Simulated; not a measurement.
CdSe (P6_3mc), the program with PBEsol with spin-orbit coupling, rigid bands. Band gap 0.42 eV, N_c = 3.43e17 cm⁻³ and N_v = 2.17e19 cm⁻³ at 300 K, conductivity masses along z (a = (4.30, 0.00, 0.00) Å; b = (-2.15, 3.73, 0.00) Å; c = (0.00, 0.00, 7.02) Å) of 0.0615 mₑ (electrons) and 1.15 mₑ (holes). Take k_BT = 0.02585 eV.

Task: What thermal injection velocity √(2k_BT/πm) limits a ballistic channel along the direction named?

Result: 2.17e7 cm/s for electrons and 5.02e6 cm/s for holes, a ratio of √(m_h/m_e) = 4.32, for dilute carriers.

Task: What built-in voltage has an abrupt junction with N_A = 1e17 and N_D = 1e17 cm⁻³, all dopants ionised?

Result: V_bi = E_g/e − (k_BT/e) ln(N_c N_v/(N_A N_D)) = 0.42 − 0.02585 × 6.61 = 0.25 V, for the computed gap.

Task: Find the intrinsic carrier density and the intrinsic Fermi level.

Result: n_i = √(N_c N_v) exp(−E_g/2k_BT) = 2.73e18 × exp(−8.12) = 8.1e14 cm⁻³. The level lies (k_BT/2) ln(N_v/N_c) = 54 meV from mid-gap (positive towards the conduction band). Each 0.1 eV added to the gap lowers n_i by a factor of 6.9.

Rigid bands with the computed gap; masses take one relaxation time for all states.
